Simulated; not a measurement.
Li on the Zn site + Li interstitial in wurtzite ZnO

Method: PBE, PAW (plane waves to 420 eV). Details: 96-site cell; 2×2×2 shifted k-points; start: the Zn site; void 2.30 Å away; energies good to tenths of an eV; relaxed from one start, so a lower configuration may exist; flagged in the runs: a host whose relaxation on this sampling wasn't shown to rest.

Neighbours after relaxation, in Å: of the Li atom: O 1.83, O 2.00, O 2.02, Li 2.15, O 2.19; of the Li atom: O 1.89, Li 2.15, O 2.20, O 2.21, O 2.23, O 2.25.

Formation energies E_f are those of the neutral cell. Chemical conditions: O-rich (Δμ(Zn) = -2.85 eV, Δμ(Li) = -2.82 eV, bounded by Li2O2 (P6_3/mmc); only phases computed here count, gases as isolated molecules at 0 K); Zn-rich (Δμ(Zn) = 0.00 eV, Δμ(Li) = -1.34 eV, bounded by Li2O (Fm-3m); only phases computed here count, gases as isolated molecules at 0 K). Reference phases: Li: bcc Li, Zn: hcp Zn.

The name describes the start; the neighbours show where the atoms ended.

```
charge         moment (μB)  largest move off a lattice site (Å)  E_f, O-rich (eV)  E_f, Zn-rich (eV)
------  ------------------  -----------------------------------  ----------------  -----------------
0       not spin-polarised                                 0.30              0.73               0.62
```

Flagged in the runs: a host whose relaxation on this sampling wasn't shown to rest.
